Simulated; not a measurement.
A user runs the unnamed code on a (001) slab of Mg (cut from a parent of space group no. 194; 4 atoms in the cell) and asks whether the run is sound. The aim is a self-consistent single point with DFT, PBE, plane waves, PAW files.

Cell that was meant: a = 3.2534 Å, b = 3.2534 Å, c = 19.7392 Å, α = 90.00°, β = 90.00°, γ = 120.00°.

Part of the input:

Unnamed-code input:
```yaml
basis:
  ecutwfc: 420.0
kpoints:
  mp_grid: { grid: [1, 1, 1] }
hamiltonian:
  xc: pbe
  pseudopotentials: { paw: { folder: ./paw }, kind: paw }
```

The program printed (abridged):

```
   [... lines left out ...]
Symmetry: 6 space group operations
Space group: P3m1 (ITA 156), of the structure as read, at distance tolerance 5.7e-5 Å
k-points: 1
Initial density: superposition of atomic densities (neutral atoms: chi_scale 0, normalization atom)
Initial wavefunctions: pseudopotential atomic-orbital guess
Eigensolver: davidson
Functional: x = pbe(κ = 0.804, μ = 0.2195149727645171), c = pbe(β = 0.06672455060314922)
iter 1 solved again at ethr=6.95e-4 eV; its pass at ethr=3.10e-3 eV (dr2=2.78e-1 eV) is discarded
SCF iter   1: F=—  HF=-7712.725233 eV  |F-HF|=—  |Δ(HF+E_count)|=         —  Δρ=9.48e-3  dr2=2.79e-1  ethr=6.95e-4  ⟨swp⟩=1.0  Hψ=140  notcnv=0
all-band conjugate gradients solve this SCF's bands
preconditioner: auto → none
SCF iter   2: F=—  HF=-7712.684715 eV  |F-HF|=—  |Δ(HF+E_count)|=   4.05e-2  Δρ=4.44e-3  dr2=8.32e-2  ethr=6.95e-4  ⟨swp⟩=2.0  Hψ=27  notcnv=0
   [... lines left out ...]
SCF iter   6: F=—  HF=-7712.675588 eV  |F-HF|=—  |Δ(HF+E_count)|=   6.15e-4  Δρ=3.76e-4  dr2=1.14e-2  ethr=4.91e-7  ⟨swp⟩=3.0  Hψ=45  notcnv=0
SCF iter   7: F=—  HF=-7712.674977 eV  |F-HF|=—  |Δ(HF+E_count)|=   6.11e-4  Δρ=4.00e-5  dr2=3.05e-6  ethr=4.91e-7  ⟨swp⟩=1.0  Hψ=24  notcnv=0
SCF iter   8: F=—  HF=-7712.675002 eV  |F-HF|=—  |Δ(HF+E_count)|=   2.50e-5  Δρ=9.62e-6  dr2=2.20e-7  ethr=7.62e-9  ⟨swp⟩=2.0  Hψ=40  notcnv=0
SCF iter   9: F=-7712.675002 eV  HF=-7712.675002 eV  |F-HF|=2.25e-8  |Δ(HF+E_count)|=   9.07e-8  Δρ=3.09e-6  dr2=3.15e-8  ethr=2.50e-10  ⟨swp⟩=7.0  Hψ=101  notcnv=0
SCF 1 converged in 9 iterations: F = -7712.675002 eV  dr2 = 3.15e-8
Free energy (F): -7712.675002 eV
Internal energy: -7712.674328 eV  (E = F + TS)
E sigma→0 (E₀):  -7712.674665 eV
Entropy (-TS):   -0.000673 eV (-0.168 meV/atom)
Fermi energy:    -0.682067 eV
--- Forces (eV/Å), atoms counted from 1 ---
  atom   1  Mg     0.00000000    -0.00000000     0.96386065
  atom   2  Mg    -0.00000000    -0.00000000    -0.01071428
  atom   3  Mg    -0.00000000    -0.00000000    -0.96619687
  atom   4  Mg     0.00000000     0.00000000     0.01305187
--- Stress (GPa, compression-positive) ---
      -18.043031       0.000000      -0.000000
        0.000000     -18.043031       0.000000
       -0.000000       0.000000       6.642906
  P = ⅓ Tr σ = -9.8144 GPa (-98.144 kbar)
  The stress holds the Pulay correction. Without it, at fixed plane waves, as pw.x and ABINIT print it: P = -9.8178 GPa
```

Question: Is anything amiss in this input, and did it matter?

Answer: The run is not sound. The fault is a single k-point for a small metallic cell. One k-point cannot sample the Fermi surface of a small cell. To fix it, use a converged k-point mesh. The run converged in 9 iterations without an error; against the sound input the free energy falls by 4.54 eV/atom and the largest force goes from 0.083 to 0.966 eV/Å.

An input that runs soundly differs in these lines (not the only fix; some lines may just follow from the change or write a value another way):
```diff
-  mp_grid: { grid: [1, 1, 1] }
+  mp_grid: { grid: [9, 9, 1] }
```

With that input, the run converged in 7 iterations: free energy E − TS (on the zero of these files) -7694.5260 eV; Fermi level (on the code's own zero) 1.09 eV; pressure averaged over the cell with its vacuum -0.92 GPa; largest force (vector length) 0.083 eV/Å (DFT, PBE, plane waves, PAW files).

On the sound input: the starting cell comes from a database of computed structures (which also holds hypothetical and non-ambient phases and stackings), without a prior relaxation at this level. That crystal is a double-hcp stacking of Mg, not the ordinary hcp one (both have space group no. 194). The slab is cut from it, and its faces are unrelaxed. Its lattice was rescaled in the plane by a random factor within 2.5 % of one. The two faces of this cut differ, and no dipole correction was used.
